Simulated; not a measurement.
# Rock-salt BeTe (model structure): equilibrium lattice constant a by level of theory

No measured value is used here.

```json
[
 {"level (code)": "LDA", "value (Å)": "5.263"},
 {"level (code)": "PBE", "value (Å)": "5.361"},
 {"level (code)": "PBEsol", "value (Å)": "5.302"},
 {"level (code)": "PBE-D3(BJ)", "value (Å)": "5.275"},
 {"level (code)": "PBE-D4", "value (Å)": "5.287"},
 {"level (code)": "rVV10", "value (Å)": "5.417"},
 {"level (code)": "r²SCAN", "value (Å)": "5.371"},
 {"level (code)": "HSE06", "value (Å)": "5.330"}
]
```

HSE06: hybrids on metals are sensitive to the k mesh and can open a false gap. K meshes differ between the levels. The program's density-functional and Hartree–Fock values are scalar-relativistic unless marked +SOC, with PAW data made under PBE.

A model structure was made by putting elements into a prototype or built by hand; it is no filed structure, need not be a known phase, and can be a saddle point held by its symmetry.

The program is a first-principles code.
